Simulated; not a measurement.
```xyz
8
Lattice="3.8871 0.0000 0.0000 -1.9435 3.3663 0.0000 0.0000 0.0000 12.7517" Properties=species:S:1:pos:R:3 pbc="T T T"
Ga     0.0000     0.0000    -0.0014
P      0.0000     0.0000     2.3941
Ga     0.0000     4.4884     3.1921
P      0.0000     4.4884     5.5729
Ga     0.0000     2.2442     6.3745
P      0.0000     2.2442     8.7699
Ga     0.0000     4.4884     9.5679
P      0.0000     4.4884    11.9488
```

Methods: PBE (plane waves to 420 eV, PAW); HSE06 (plane waves to 420 eV, PAW). Geometries and values that name no level are of the first. Scalar-relativistic, without spin–orbit coupling; PBE gaps are too small against experiment. Its k-point mesh 9×9×3, Fermi–Dirac width 0.01 eV. HSE06 ran on meshes of its own (6×6×2); its edges and gaps are taken over the mesh and over extra points off it, mostly where PBE has its edges.

Which polytype is this, and how does it compare with the cubic form?

GaP 4H (hchc), stacking ACBC, hexagonality 50 %, space group P6_3mc (a stacking that need not occur in nature); +4.2 meV/atom against 3C, layer spacing over a = 0.8201 (ideal 0.8165), HSE06 gap 2.24 eV.
